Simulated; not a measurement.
A thermal frame of KMgF3 (cubic perovskite), cell K8Mg8F24, begun in the crystal structure [in the run: it stayed crystalline; mean temperature 1297 K (target 1230 K); density 2.63 g/cm³, volume +20 % from the start crystal's; mean pressure -0.8 GPa against a target of 0], from MD with PBE at 1230 K. The numbers are results of PBE (plane waves, PAW), not measurements.

* **plane-wave cutoff**: 420 eV
* **k-points**: Γ only
* **Fermi-Dirac width**: 0.106 eV
* **spin**: not polarised; no spin-orbit coupling

A check of the k-sampling: on the last frame of the same run a denser mesh moved the PBE forces by 0.002 eV/Å rms, the static pressure by -0.02 GPa and the free energy by -2 meV/atom.

```xyz
40
Lattice="8.4751 0.0000 0.0000 0.0000 8.4751 0.0000 0.0000 0.0000 8.4751" Properties=species:S:1:pos:R:3 pbc="T T T"
F      1.4775    -0.3972     2.5182
F     -0.3813     1.1748     1.9368
F      1.6530     1.7884    -0.1340
Mg     1.7222     1.7280     2.0614
K     -0.0384    -0.4753    -0.4450
F      1.7372    -0.2847     6.2408
F     -0.5059     1.6085     6.1437
F      2.0409     1.7182     4.2215
Mg     1.9896     1.6634     6.4027
K     -0.3734    -0.0957     4.5361
F      1.4030     3.7135     1.8998
F     -0.4660     6.2493     1.5661
F      1.6572     5.8087    -0.3974
Mg     1.5017     6.1446     1.9915
K     -0.2661     3.8889    -0.2300
F      1.5047     3.7902     6.1776
F     -0.1280     6.0568     6.1237
F      1.7700     5.7100     3.8486
Mg     1.8572     5.6307     5.8236
K     -0.3847     4.5615     4.0636
F      5.7829    -0.4856     1.0863
F      3.8373     1.6220     1.5784
F      5.6238     2.1005    -0.2460
Mg     5.7618     1.6749     1.5839
K      3.9226    -0.3201    -0.1651
F      6.1275    -0.5802     5.9340
F      4.0798     1.6749     6.3033
F      5.7397     1.9271     4.0367
Mg     5.9987     1.9226     6.0941
K      3.7040    -0.4213     4.2403
F      6.0226     4.2422     1.2635
F      3.5010     6.0397     1.7501
F      5.3300     6.1459    -0.5183
Mg     5.9997     6.2155     1.5448
K      3.8529     3.9034    -0.2343
F      5.9325     3.8165     6.0224
F      3.7395     5.8978     5.5604
F      5.9630     5.5013     3.8964
Mg     6.0293     5.8063     6.0471
K      3.9302     3.8100     3.9036
```

Question: Give the forces on atoms 1, 2, 8, 15, 16, 20, 22, 23, 28, 39 (eV/Å), the static pressure (no kinetic part), the Kohn-Sham gap at the supercell's Γ point.

Answer: 
```
atom             Fx Fy Fz
----  -------------------
F1    0.814 -0.015 -0.656
F2    -0.714 1.058 -0.225
F8    -0.039 0.256 -0.261
K15    0.115 -0.096 0.049
F16   0.608 -0.911 -0.171
K20   0.082 -1.562 -0.483
F22    -0.683 0.208 0.997
F23   1.150 -0.532 -0.568
F28   0.209 -0.445 -0.629
Mg39  -0.921 1.060 -0.084
```
- static pressure (no kinetic part) = -2.03 GPa
- Kohn-Sham gap at the supercell's Γ point = 5.08 eV
